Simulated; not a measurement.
# (BAs)7/(ZnO)7 zinc blende (110) superlattice on ZnO (ZnO held in this type, which need not be the stable form)

A (110) superlattice of 7 layers of BAs and 7 of ZnO (both in the zinc blende type), in-plane lattice that of ZnO; the cell holds B7As7Zn7O7 (ZnO held in this type, which need not be the stable form).

Method: PBE (plane waves to 420 eV, PAW). Scalar-relativistic, without spin–orbit coupling; PBE gaps are too small against experiment. Its k-point mesh 7×5×1, Fermi–Dirac width 0.01 eV.

period: 23.57 Å
in-plane lattice vector: 3.266 Å
strain of bulk BAs held on this lattice, in plane and along the normal: -3.98 %, then +1.40 %
PBE gap of the superlattice over the mesh and listed points off it: closed, bands overlapping by 0.1 eV

```
CELL_PARAMETERS angstrom
      3.26561     0.00000     0.00000
      0.00000     4.61815     0.00000
      0.00000     0.00000    23.56605
ATOMIC_POSITIONS crystal
  B  0.00000 0.94130 0.99431
  As 0.50000 0.19930 0.00401
  B  0.50000 0.43455 0.07651
  As 0.00000 0.69372 0.07239
  B  0.00000 0.93523 0.14697
  As 0.50000 0.19276 0.14857
  B  0.50000 0.43425 0.22114
  As 0.00000 0.69184 0.22114
  B  0.00000 0.93523 0.29531
  As 0.50000 0.19276 0.29371
  B  0.50000 0.43455 0.36577
  As 0.00000 0.69372 0.36990
  B  0.00000 0.94130 0.44798
  As 0.50000 0.19930 0.43827
  Zn 0.50000 0.53878 0.51280
  O  0.00000 0.80648 0.50555
  Zn 0.00000 0.06556 0.58132
  O  0.50000 0.31215 0.58414
  Zn 0.50000 0.56552 0.65299
  O  0.00000 0.81523 0.65011
  Zn 0.00000 0.06134 0.72114
  O  0.50000 0.31144 0.72114
  Zn 0.50000 0.56552 0.78929
  O  0.00000 0.81523 0.79218
  Zn 0.00000 0.06556 0.86096
  O  0.50000 0.31215 0.85814
  Zn 0.50000 0.53878 0.92948
  O  0.00000 0.80648 0.93673
```
